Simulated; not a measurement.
# BAs: uniaxial strain ε_zz = +1.50 %

The parent structure is BAs in the zinc blende structure (space group F-43m, No. 216; a = 4.768 Å). Axes: x, y, z lie along the cube axes.

It is then changed as follows: the cell is stretched by 1.50 % along z with no lateral relaxation, atoms relaxed at fixed cell.

Level of theory: PBEsol (PAW, no spin-orbit coupling). Γ-centred 12×12×12 mesh, Fermi–Dirac width 0.05 eV.

The space group changes from F-43m (No. 216) to I-4m2 (No. 119) and the shortest interatomic distance rises by 0.010 Å, from 2.065 Å to 2.075 Å. The energy increases by 2.6 meV/atom and the band gap falls by 0.097 eV to 0.99 eV. The gap character amounts to indirect, Γ → Γ–X (82 % along) and the smallest direct gap decreases by 0.10 eV, from 3.25 eV to 3.15 eV. The electron mass remains 1.1 mₑ along k, 0.21 mₑ across (off the special points) and the valence-band top at Γ (three highest levels, from the VBM) becomes 0.00, 0.00, -0.15 eV (base: 0.00, 0.00, 0.00 eV). The valley order (the lowest conduction-band minima on the path, energy above the VBM, named in the base's zone) becomes a point along [010], about 1.1 Å⁻¹ from Γ 0.99 eV; a point along [001], about 1.1 Å⁻¹ from Γ 1.18 eV (base: a point along ⟨100⟩, about 1.1 Å⁻¹ from Γ 1.08 eV) and the stress (xx, yy, zz, yz, xz, xy; compression positive) amounts to (-1.00, -1.00, -4.09, 0.00, 0.00, 0.00) GPa.

Final structure:

```yaml
crystal:
  lattice:
    - [0.00000, 2.38395, 2.41971]
    - [2.38395, 0.00000, 2.41971]
    - [2.38395, 2.38395, 0.00000]
  atoms:
    - { symbol: B, position: [0.00000, 0.00000, 0.00000] }
    - { symbol: As, position: [0.25000, 0.25000, 0.25000] }
```

Cost of the whole job for the changed cell (relaxation, final SCF and bands): very roughly 7 core-seconds.

Masses are band curvatures over ±0.01 Å⁻¹ around the edge. Along k means along the line from Γ to the band edge. No phonon test of stability was made. k-point labels follow each cell's own Brillouin zone.
